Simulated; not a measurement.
Amorphous Si₃₀C₁₂N₂₄, 66 atoms at 2.83 g/cm³, one PBE-relaxed geometry, zone centre. Methods: PBE, scalar-relativistic without spin-orbit coupling; r2SCAN, scalar-relativistic without spin-orbit coupling; HSE06, scalar-relativistic without spin-orbit coupling. Plane waves to 420 eV (r2SCAN 500 eV); exact exchange is cut at the cell's faces. So small a spacing is comparable to the bands' dispersion over the mesh, so it is a value of this cell and mesh. The higher rungs were started with moments on some atoms, which died out.

A CHGNet melt-quench gave the starting glass, which DFT then relaxed. N atoms were pushed apart under 1.9 Å during the dynamics, to hinder bonds among them. The hot cell started wider than the set density and was brought back towards it in steps. It is the lowest in DFT energy of 2 quenches. It is a model cell: composition and starting density were chosen by hand, and all elements were melted together. No dispersion term was used. Its density started from a set value of 2.83 and ended at 2.83 g/cm³. Cooling (nominally 120 K/ps over its main leg) ran many orders faster than in experiment, which tends to leave more defects and strain. A cell of this size samples the disorder only roughly. The volume was held where the preparation left it, at a PBE pressure of 0.0 GPa. Stress components on the final sampling reach 2.4 GPa. On a 2×2×2 Γ-centred mesh force components of up to 0.45 eV/Å stay, since the relaxation ran on the zone centre alone.

The relaxation ran on the zone centre alone. At PBE the gap is 0.22 eV on a 2×2×2 Γ-centred mesh, and the spacing at the zone centre alone 0.43 eV.

What zone-centre spacing does r2SCAN give, roughly?

0.49 eV (+0.06 eV against PBE).

What zone-centre spacing does HSE06 give, roughly?

0.98 eV (+0.56 eV against PBE).

The highest filled and the lowest empty state spread over these numbers of atoms (participation numbers): PBE: 11.4 and 16.2; r2SCAN: 10.6 and 15.7; HSE06: 9.8 and 16.1.
